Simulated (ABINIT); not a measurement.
Worked example: self-consistent single point of MgF₂ (P4_2/mnm, 6 atoms in the cell) in ABINIT.

Method: PBE, norm-conserving pseudopotentials (PseudoDojo nc-sr-05 PBE standard) (plane waves; ABINIT).

The change in words: lattice scaled by 0.98. Reference geometry:
```
CELL_PARAMETERS angstrom
      4.73273     0.00000     0.00000
      0.00000     4.73273     0.00000
      0.00000     0.00000     3.12442
ATOMIC_POSITIONS crystal
  Mg 0.00000 0.00000 0.00000
  Mg 0.50000 0.50000 0.50000
  F  0.30300 0.30300 0.00000
  F  0.80300 0.19700 0.50000
  F  0.19700 0.80300 0.50000
  F  0.69700 0.69700 0.00000
```

Reference input (self-consistent single point, DFT, PBE, plane waves, norm-conserving pseudopotentials (PseudoDojo nc-sr-05 PBE standard)): pseudos = [Mg.upf, F.upf]; ecut = 42 Ha; occopt = 3; tsmear = 0.00073499 Ha; ngkpt = 4 4 6; nshiftk = 1; shiftk = 0 0 0; potentials = PseudoDojo nc-sr-05 PBE standard; nband = 31; kptopt = 1; nstep = 100; tolvrs = 1e-10. This run's input differs from it in these lines:

```diff
@@ -3,3 +3,3 @@
 pseudos "Mg.upf, F.upf"
-acell 4.7327280000 4.7327280000 3.1244200000 Angstrom
+acell 4.6380730000 4.6380730000 3.0619320000 Angstrom
 rprim
```

Output (repeated stretches shortened):

```
--- !BeginCycle
solver: {iscf: 7, nstep: 100, nline: 4, wfoptalg: 0, }
tolerances: {tolvrs: 1.00E-10, }
...

     iter   Etot(hartree)      deltaE(h)  residm     vres2
 ETOT  1  -217.58594793772    -2.176E+02 1.217E-01 4.869E+02
 ETOT  2  -217.70062607570    -1.147E-01 1.695E-02 3.779E+02
 ETOT  3  -217.84713022728    -1.465E-01 7.814E-03 6.603E+00
 ETOT  4  -217.84920426969    -2.074E-03 1.011E-03 7.303E-02
 ETOT  5  -217.84921448421    -1.021E-05 4.458E-04 1.105E-02
   [... 2 lines left out ...]
 ETOT  8  -217.84921590030    -3.867E-09 8.223E-04 5.733E-07
 ETOT  9  -217.84921590031    -1.498E-11 3.013E-04 4.374E-09
 ETOT 10  -217.84921590032    -5.116E-12 6.661E-04 3.232E-10
 ETOT 11  -217.84921590032    -9.379E-13 1.786E-04 5.731E-12
 At SCF step   11       vres2   =  5.73E-12 < tolvrs=  1.00E-10 =>converged.

 Cartesian components of stress tensor (hartree/bohr^3)
  sigma(1 1)= -1.11732916E-04  sigma(3 2)=  0.00000000E+00
  sigma(2 2)= -1.11732916E-04  sigma(3 1)=  0.00000000E+00
  sigma(3 3)= -1.16963811E-04  sigma(2 1)=  0.00000000E+00

 ----iterations are completed or convergence reached----

 reduced coordinates (array xred) for    6 atoms
       0.000000000000      0.000000000000      0.000000000000
       0.500000000000      0.500000000000      0.500000000000
       0.303000000000      0.303000000000      0.000000000000
       0.803000000000      0.197000000000      0.500000000000
       0.197000000000      0.803000000000      0.500000000000
       0.697000000000      0.697000000000      0.000000000000
 cartesian forces (eV/Angstrom) at end:
   [... lines left out ...]
 Fermi (or HOMO) energy (eV) =   1.72107   Average Vxc (eV)=  -9.87936
   [... lines left out ...]
total_energy        : -2.17849215900319E+02
total_energy_eV     : -5.92797863746359E+03
band_energy         : -3.43928912674229E+01
...

-Cartesian components of stress tensor (GPa)         [Pressure=  3.3386E+00 GPa]
- sigma(1 1)= -3.28729533E+00  sigma(3 2)=  0.00000000E+00
- sigma(2 2)= -3.28729533E+00  sigma(3 1)=  0.00000000E+00
- sigma(3 3)= -3.44119356E+00  sigma(2 1)=  0.00000000E+00

 Calculation completed.
```

The run converged in 11 iterations. Against the reference run the free energy rises by 1.4 meV/atom, the pressure goes from -2.44 to 3.34 GPa, the largest force goes from 0.076 to 0.006 eV/Å and the gap on the mesh goes from 6.673 to 7.088 eV.

The starting cell has typed, rounded lattice constants, without a prior relaxation at this level. Its lattice was rescaled by a random factor within 2.5 % of one. For this run, on top of that: lattice scaled by 0.98. With a pressure of about 3 GPa the cell is away from its equilibrium volume at this level.

Cost on one core of a shared machine: roughly 5 min.
